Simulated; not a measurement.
Checking a run of the program on a (001) slab of Fe (cut from a parent of space group no. 229; 6 atoms in the cell). The aim is a self-consistent single point with DFT, revPBE, plane waves, PAW files made with PBE.

Cell that was meant: a = 2.8605 Å, b = 2.8605 Å, c = 17.1576 Å, α = 90.00°, β = 90.00°, γ = 90.00°.

Part of the input:

Input:
```yaml
# Fe
crystal:
  lattice:
    - [1.51369200, 0.00000000, 0.00000000]
    - [0.00000000, 1.51369200, 0.00000000]
    - [0.00000000, 0.00000000, 9.07941100]
  atoms:
    - { symbol: Fe, position: [0.00000000, 0.00000000, 0.37484800], spin: 4.0 }
    - { symbol: Fe, position: [0.50000000, 0.50000000, 0.29141600], spin: 4.0 }
    - { symbol: Fe, position: [0.00000000, 0.00000000, 0.54171300], spin: 4.0 }
    - { symbol: Fe, position: [0.50000000, 0.50000000, 0.45828100], spin: 4.0 }
    - { symbol: Fe, position: [0.00000000, 0.00000000, 0.70858400], spin: 4.0 }
    - { symbol: Fe, position: [0.50000000, 0.50000000, 0.62515200], spin: 4.0 }
kpoints:
  mp_grid: { grid: [7, 7, 1] }
hamiltonian:
```

The program printed (abridged):

```
WARN basis.ecutwfc = 420 eV, the default
WARN dft: RAYON_NUM_THREADS=1 ignored (pool sized by the plan → 1); use --threads N
   [... lines left out ...]
k-points: 10 of 49
PAW frozen core: Fe, regenerated for the run's functional, and the local potential with it
Initial density: superposition of atomic densities (neutral atoms: chi_scale 0, normalization atom)
Starting moments: Σ|m| = 24 μB on 6 of 6 sites
Initial wavefunctions: pseudopotential atomic-orbital guess
Eigensolver: davidson
Functional: x = revpbe(κ = 1.245, μ = 0.2195149727645171), c = pbe(β = 0.06672455060314922)
SCF iter   1: F=—  HF=-25546.176656 eV  |F-HF|=—  |Δ(HF+E_count)|=         —  Δρ=1.44e0 (↑7.94e-1 ↓1.44e0)  dr2=6.00e2  dr2_m=1.54e2  M=0.545 μB ∫|m|=0.549 μB  β_m=0.31  ethr=3.10e-3  p=-0.000 e·Å  D=-3.13e-6 V/Å  ΔV_dip=0.00 eV  dr2_dipole=5.86e-5  [...]
Mixer restart at iter 1: flushing history
all-band conjugate gradients solve this SCF's bands
   [... lines left out ...]
WARN: efield: at this solve's end the planar-averaged density reaches 1.69e-1 e/Å³ inside the ramp window [0.8399, 0.1601] (bound 1e-5 e/Å³) …
SCF 1 converged in 24 iterations: F = -26446.245403 eV  dr2 = 6.58e-9
WARN: the starting moments were not kept: the SCF closed with an absolute magnetisation of 1.5e-6 μB, where they sum to 24 μB in size (6 sites) …
   [... lines left out ...]
Absolute magnetization: 0.0000 μB (∫|ρ↑−ρ↓|, with the PAW one-centre terms)
Free energy (F): -26446.245403 eV
Fermi energy:    60.652413 eV
Levels:          The Fermi level and band energies are counted from a zero that moves with the ramp; work functions are not
   [... lines left out ...]
--- Forces (eV/Å), atoms counted from 1 ---
  atom   1  Fe    -0.00000000     0.00000000    -5.85516424
  atom   2  Fe    -0.00000000    -0.00000000  -128.08781526
  atom   3  Fe    -0.00000000     0.00000000    -0.23149865
  atom   4  Fe     0.00000000     0.00000000     0.23936241
  atom   5  Fe     0.00000000     0.00000000   128.09121274
  atom   6  Fe     0.00000000    -0.00000000     5.84395280
```

Q: Is this run sound? If not, what is wrong?

A: The run is not sound. The fault is this: lattice multiplied by the bohr radius once too often. 1 bohr is 0.529 Å, so a mix-up scales every length by 1.89 or 0.529 and the volume by 6.75 or 0.148. To fix it, give the lengths in the unit that the key or card expects. The run converged in 24 iterations without an error; against the sound input the free energy rises by 75.8 eV/atom, the largest force goes from 0.317 to 128.1 eV/Å and the size of the net moment goes from 2.66 to 0.00 μB/atom.

The sound input it was made from differs as follows (other fixes are possible):
```diff
-    - [1.51369200, 0.00000000, 0.00000000]
-    - [0.00000000, 1.51369200, 0.00000000]
-    - [0.00000000, 0.00000000, 9.07941100]
+    - [2.86046300, 0.00000000, 0.00000000]
+    - [0.00000000, 2.86046300, 0.00000000]
+    - [0.00000000, 0.00000000, 17.15760000]
```

With that input, the run converged in 14 iterations: free energy E − TS (on the zero of these files) -26901.1655 eV; Fermi level (on the code's own zero) 7.31 eV; largest force (vector length) 0.317 eV/Å; size of the cell's spin moment 15.98 μB (DFT, revPBE, plane waves, PAW files made with PBE).

On the sound input: the starting cell comes from a database of computed structures (which also holds hypothetical and non-ambient phases and stackings), without a prior relaxation at this level. The slab is cut from that crystal, and its faces are unrelaxed. Its lattice was rescaled in the plane by a random factor within 2.5 % of one. The magnetic order is the one reached from the typed start; others were not searched systematically.

These are the values that this program gave, and no reference: magnetic slabs can end in a higher state.
